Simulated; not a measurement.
Start from Sr₃BiN in the anti-perovskite structure (space group Pm-3m, No. 221; a = 5.171 Å; a cell from a computed database, its experimental status unchecked).

Levels (PAW): PBEsol (420 eV, no SOC); PBEsol+SOC (420 eV, spin-orbit coupling included).

The geometry is relaxed with PBEsol.

| Item | Result |
|---|---|
| PBEsol band gap | 0.20 eV |
| PBEsol pressure | 0.0 GPa |

With PBEsol+SOC at the same geometry, the band gap changes from 0.20 eV to zero; the pressure stays 0.0 GPa.

Single points use the geometry relaxed with PBEsol. Differences between runs with and without spin-orbit coupling are approximate. Spin-orbit coupling, missing from the scalar runs, can matter with Bi. No phonon test of stability was made. Gaps under 0.05 eV, about the width of the smearing, are given as zero. A zero or small gap of Sr3BiN can be the functional's error rather than a property of the material.
